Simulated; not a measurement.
# Response to strain in AgCl

The reference is AgCl in the rock salt structure (space group Fm-3m, No. 225; a = 5.4475 Å). Axes: x, y, z lie along the cube axes.

Strains are applied to the cell and any free atomic positions relax; under biaxial strain the out-of-plane vector relaxes too.

Level of theory: plane-wave PAW DFT at the PBEsol level (unnamed code 420 eV), no SOC.

Notes on the quantities. pressure: mean of the normal stresses, compression positive.

| case | pressure | out-of-plane strain | smallest direct gap |
|---|---|---|---|
| base | 0.00 GPa | – | 3.03 eV |
| biaxial strain −2.08 %, plane normal [111], relaxed out of plane | 0.35 GPa | +3.50 % | 3.06 eV |
| biaxial strain −1.67 %, plane normal [111], relaxed out of plane | 0.28 GPa | +2.82 % | 3.06 eV |
| biaxial strain −1.25 %, plane normal [111], relaxed out of plane | 0.21 GPa | +2.11 % | 3.06 eV |
| biaxial strain −0.42 %, plane normal [111], relaxed out of plane | 0.07 GPa | +0.72 % | 3.04 eV |
| biaxial strain +0.42 %, plane normal [111], relaxed out of plane | -0.07 GPa | -0.72 % | 3.01 eV |
| biaxial strain +0.83 %, plane normal [111], relaxed out of plane | -0.14 GPa | -1.43 % | 3.00 eV |
| biaxial strain +1.25 %, plane normal [111], relaxed out of plane | -0.21 GPa | -2.14 % | 2.98 eV |
| biaxial strain +1.67 %, plane normal [111], relaxed out of plane | -0.28 GPa | -2.87 % | 2.96 eV |
| biaxial strain +2.50 %, plane normal [111], relaxed out of plane | -0.43 GPa | -4.31 % | 2.92 eV |

Stability against distortions was not tested.
